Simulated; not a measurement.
The starting structures come from a database of crystals and need not be the phases stable at ambient conditions.

 Where the default PAW files enter, the runs use the earlier of the program's two default sets.

By PBEsol, the system below comes out a metal. The run was started ferromagnetic but lost its moments, so the results are for the non-magnetic state, with both spins alike; this need not be the magnetic ground state.

Number of open channels of one spin at the Fermi level over the two-dimensional zone of Co2Ge (P6_3/mmc, not sure to be the ambient phase, 6 atoms a cell, 11.6 Å³ an atom, -9 GPa at this level), current along the normal of (110), in fractions of the in-plane reciprocal vectors; no spin-orbit coupling.

The numbers are results of PBEsol (plane waves, PAW), not measurements.

```
|000011688988611000|
|000015688888651000|
|000356666666665300|
|633366665556666333|
|663366655555666336|
|666366555555566366|
|666366555555566366|
|666366555555566366|
|663366655555666336|
|633366665556666333|
|000356666666665300|
|000015688888651000|
|000011688988611000|
|000003669996630000|
```
Scale: ten equal steps from 0 (start of '0') to 6 (end of '9'), in the order '0123456789'; x runs from -0.500 to 0.444, y from -0.500 (bottom) to 0.429 (top).

Task: The cell's area is 34.79 Å². Estimate the mean number of channels and the conductance per area of one spin.

Result: Mean 2.79 channels, 19 % of the zone closed; G/A = 3.874 × 10⁻⁵ S × 2.79 / 34.79 Å² = 0.31 × 10¹⁵ S/m².
